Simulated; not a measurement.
**Response to strain in HgSe**

Take HgSe in the zinc blende structure (space group F-43m, No. 216; a = 6.260 Å) as the base. Axes: x, y, z lie along the cube axes.

Strains are applied to the cell and any free atomic positions relax; under biaxial strain the out-of-plane vector relaxes too.

All numbers come from PBE (plane waves to 420 eV, PAW, no spin-orbit coupling).

Notes on the quantities. pressure: mean of the normal stresses, compression positive; energy relative to the base: free energy F.

| change | pressure | energy relative to the base | shortest interatomic distance |
|---|---|---|---|
| base | 0.0 GPa | 0 meV/atom | 2.711 Å |
| biaxial strain −3.00 %, plane normal [001], relaxed out of plane | 0.8 GPa | +6.5 meV/atom | 2.696 Å |
| biaxial strain −2.00 %, plane normal [001], relaxed out of plane | 0.5 GPa | +2.8 meV/atom | (withheld) |
| biaxial strain −1.50 %, plane normal [001], relaxed out of plane | 0.4 GPa | +1.6 meV/atom | 2.703 Å |
| biaxial strain −1.00 %, plane normal [001], relaxed out of plane | 0.2 GPa | +0.7 meV/atom | (withheld) |
| biaxial strain −0.50 %, plane normal [001], relaxed out of plane | 0.1 GPa | +0.2 meV/atom | 2.708 Å |
| biaxial strain +1.00 %, plane normal [001], relaxed out of plane | -0.2 GPa | +0.7 meV/atom | 2.716 Å |
| biaxial strain +1.50 %, plane normal [001], relaxed out of plane | -0.3 GPa | +1.5 meV/atom | 2.718 Å |
| biaxial strain +2.00 %, plane normal [001], relaxed out of plane | -0.5 GPa | (withheld) | 2.721 Å |
| biaxial strain +2.50 %, plane normal [001], relaxed out of plane | -0.6 GPa | (withheld) | 2.724 Å |

Question: Some entries are withheld; estimate them.

Answer: 
- biaxial strain −2.00 %, plane normal [001], relaxed out of plane, shortest interatomic distance: 2.701 Å
- biaxial strain −1.00 %, plane normal [001], relaxed out of plane, shortest interatomic distance: 2.706 Å
- biaxial strain +2.00 %, plane normal [001], relaxed out of plane, energy relative to the base: +2.7 meV/atom
- biaxial strain +2.50 %, plane normal [001], relaxed out of plane, energy relative to the base: +4.1 meV/atom

No phonon test of stability was made. All final runs are without spin polarisation.

The program is a code for electronic structure.
